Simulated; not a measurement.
Subject: the formation energy of Au_Cu in Cu (fcc, Fm-3m). Reaction: 63 Cu (fcc) + Au (fcc) → cell A.

Cell A: a supercell of 64 sites of Cu (fcc, Fm-3m) with Au on a Cu site (12 Cu at 2.63 Å); spin state with PBE: run without spin, k-point mesh 5×5×5.
```
CELL_PARAMETERS angstrom
     10.26676     0.00000     0.00000
      5.13338     8.89128     0.00000
      5.13338     2.96376     8.38278
ATOMIC_POSITIONS crystal
  Cu 0.00000 0.00000 0.00000
  Cu 0.00000 0.00000 0.24986
  Cu 0.00000 0.00000 0.50000
  Cu 0.00000 0.00000 0.75014
  Cu 0.00000 0.24986 0.00000
  Cu 0.00103 0.24949 0.24949
  Cu 0.00103 0.24949 0.49999
  Cu 0.00000 0.24986 0.75014
  Cu 0.00000 0.50000 0.00000
  Cu 0.00103 0.49999 0.24949
  Cu 0.00000 0.50000 0.50000
  Cu 0.99897 0.50001 0.75051
  Cu 0.00000 0.75014 0.00000
  Cu 0.00000 0.75014 0.24986
  Cu 0.99897 0.75051 0.50001
  Cu 0.99897 0.75051 0.75051
  Cu 0.24986 0.00000 0.00000
  Cu 0.24949 0.00103 0.24949
  Cu 0.24949 0.00103 0.49999
  Cu 0.24986 0.00000 0.75014
  Cu 0.24949 0.24949 0.00103
  Cu 0.25000 0.25000 0.25000
  Cu 0.24949 0.24949 0.49999
  Cu 0.24956 0.24956 0.75044
  Cu 0.24949 0.49999 0.00103
  Cu 0.24949 0.49999 0.24949
  Cu 0.24428 0.50000 0.50000
  Cu 0.24428 0.50000 0.75572
  Cu 0.24986 0.75014 0.00000
  Cu 0.24956 0.75044 0.24956
  Cu 0.24428 0.75572 0.50000
  Cu 0.24956 0.75044 0.75044
  Cu 0.50000 0.00000 0.00000
  Cu 0.49999 0.00103 0.24949
  Cu 0.50000 0.00000 0.50000
  Cu 0.50001 0.99897 0.75051
  Cu 0.49999 0.24949 0.00103
  Cu 0.49999 0.24949 0.24949
  Cu 0.50000 0.24428 0.50000
  Cu 0.50000 0.24428 0.75572
  Cu 0.50000 0.50000 0.00000
  Cu 0.50000 0.50000 0.24428
  Au 0.50000 0.50000 0.50000
  Cu 0.50000 0.50000 0.75572
  Cu 0.50001 0.75051 0.99897
  Cu 0.50000 0.75572 0.24428
  Cu 0.50000 0.75572 0.50000
  Cu 0.50001 0.75051 0.75051
  Cu 0.75014 0.00000 0.00000
  Cu 0.75014 0.00000 0.24986
  Cu 0.75051 0.99897 0.50001
  Cu 0.75051 0.99897 0.75051
  Cu 0.75014 0.24986 0.00000
  Cu 0.75044 0.24956 0.24956
  Cu 0.75572 0.24428 0.50000
  Cu 0.75044 0.24956 0.75044
  Cu 0.75051 0.50001 0.99897
  Cu 0.75572 0.50000 0.24428
  Cu 0.75572 0.50000 0.50000
  Cu 0.75051 0.50001 0.75051
  Cu 0.75051 0.75051 0.99897
  Cu 0.75044 0.75044 0.24956
  Cu 0.75051 0.75051 0.50001
  Cu 0.75000 0.75000 0.75000
```

Reference: Cu (fcc, Fm-3m), 64 atoms in the cell, the relaxed perfect crystal repeated, atoms not moved again; spin state with PBE: run without spin, k-point mesh 5×5×5 on the run's own vectors.

Reference: Au (fcc, Fm-3m), 1 atom in the cell, k-point mesh 24×24×24 on the run's own vectors. Conventional cell: a = b = c = 4.158 Å, α = β = γ = 90.00°.

Computed with an electronic-structure code (plane waves, PAW), the program's default PAW set, cutoff 420 eV. The structures are at rest with PBE, within the held lattices. Neutral cells; Fermi-Dirac smearing of at most 0.10 eV in the solids, energies taken to zero width. Larger cells are relaxed from a start prepared with the learned potential CHGNet, on a coarser mesh till forces fall under 0.03 eV/Å, which some starts already meet. A dispersion term (D3(BJ), or D4 for r2SCAN) was computed beside these levels and is taken off wherever the name lacks it. Space groups of crystals are read within 0.01 Å. No zero-point or thermal terms. The structures are the rest points that the relaxations reached, not proven lowest. Spin-orbit coupling is left out. No correction for cell size. Mesh and cell size may move defect energies by 0.1 eV or more. Cell A has symmetry Fm-3m within 0.02 Å and got no random move, so less symmetric positions, which may lie lower, weren't tried.

Problem. Estimate the value that PBE returns for this input.

Solution. 0.03 eV, for 63 Cu (fcc) + Au (fcc) → cell A.

The program is a code for electronic structure.
